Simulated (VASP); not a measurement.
GaN: band gap against strain

GaN (zinc blende, F-43m, 11.355 Å³/atom and stress up to 0.06 GPa in the relaxed cell, cube axes along x, y and z) under an engineering shear γ in the xy plane. PBEsol in VASP (plane waves, PAW), 600 eV, 12×12×12 Γ-centred mesh, Gaussian smearing 0.05 eV; ions are relaxed, or left where forces stay under 0.02 eV/Å, within the symmetry of each cell. Gaps are the smallest on the run's k-mesh, which can miss an edge that lies off it, without spin-orbit coupling; in all rows the valence edge lies at Γ and the conduction edge at Γ.

Here s stands for strain and Eg for gap.

| strain (%) | gap (eV) |
|---|---|
| 0.00 | 1.733 |
| 0.50 | 1.716 |
| 1.00 | 1.697 |
| 1.50 | 1.678 |
| 3.00 | ? |

Fit Eg of the 4 rows that show it with a straight line. Means: s 0.75000, Eg 1.7060. About the means, the sum of products is -0.046000 and the sum of squares of s is 1.2500; the slope is their ratio. Least squares gives Eg = 1.7336 - 0.03680·s. Residuals (row less fit): -0.0006, 0.0008, 0.0002, -0.0004; standard error 0.0008 (degrees of freedom: 2). Over these rows the gap moves by -3.68 ± 0.07 eV per unit strain.

Q: Predict the withheld Eg at s = 3.00 from the fit, and compare with the calculation.

A: Eg = 1.7336 - 0.03680 × 3.0 = 1.6232 eV. The calculation gives 1.613 eV, 0.0102 eV below the prediction (8.5 % of the range of Eg in the table). The row lies outside the fitted rows, so this is an extrapolation. From the scatter of the fitted rows alone, a prediction at this place has a standard error of 0.0018 eV, so the miss is 5.7 times that.

A polynomial of degree 2 through the 6 other runs of the series gives 1.612 there, so most of the miss is curvature that the fit leaves out. GaN is here a metastable form; wurtzite is the usual one. Rows are the converged runs of the series near zero and its far end, less any whose ions stayed unrelaxed beside relaxed ones; series whose fitted rows scatter by over a few per cent of the range, as at a crossing or softening among them, aren't shown in this form. Most that stay on the fit to the last digits aren't either.
